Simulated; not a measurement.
# How the dielectric constant ε0 (ions relaxed) of Ge3N4 (P6₃/m, No. 176; cell taken from a computed entry) moves with the method

No measured value is used here.

```csv
level (code),value,cell (Å³/atom)
LDA,…,12.09
PBE,10.3,12.73
PBEsol,10.2,12.39
```

Q: Complete the blanks.

A: 
- LDA, value: 9.84

For crystals that are not cubic the mean over three axes is given.  LDA, PBE, PBEsol: the relaxation kept the start's symmetry, and the relaxed cell has no imaginary phonon modes at Γ and M, the two points sampled. Each level is taken at its own relaxed cell. The program's density-functional and Hartree–Fock values are scalar-relativistic unless marked +SOC, with PAW data made under PBE.
